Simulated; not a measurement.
MoSe2 under a change: Se → S

Take MoSe$_{2}$ in the 2H-MoS2 type structure (space group P6_3/mmc, No. 194; a = 3.3054 Å, c = 13.0957 Å; layered, stacked along the Cartesian z axis) as the base.

Modification: S takes the place of Se on all its sites, then cell and atoms are relaxed.

Level of theory: r2SCAN+rVV10, without spin-orbit coupling. Γ-centred 12×12×3 mesh, Fermi–Dirac width 0.05 eV, for the changed cell.

| quantity | base | changed | shift |
|---|---|---|---|
| volume per atom | 20.65 Å³ | 18.07 Å³ | -2.58 Å³ |
| density | 6.80 g/cm³ | 4.90 g/cm³ | -1.90 g/cm³ |
| lattice parameter a | 3.305 Å | 3.173 Å | -0.132 Å |
| c/a ratio | 3.962 | 3.919 | -0.043 |
| space group | P6_3/mmc (No. 194) | P6_3/mmc (No. 194) | – |
| shortest interatomic distance | 2.528 Å | 2.403 Å | -0.1242 Å |
| band gap | 0.98 eV | 1.01 eV | +0.03 eV |
| smallest direct gap | 1.49 eV | 1.74 eV | +0.25 eV |
| width of the top valence band | 1.38 eV | 1.68 eV | +0.30 eV |
| hole mass | 1.2 mₑ along c, 0.83 mₑ across (at Γ) | 0.87 mₑ along c, 0.69 mₑ across (at Γ) | – |
| valence-band top at Γ (three highest levels, from the VBM) | 0.00, -0.98, -1.03 eV | 0.00, -1.13, -1.36 eV | – |

Masses are band curvatures over ±0.01 Å⁻¹ around the edge. Stability against distortions was not tested.
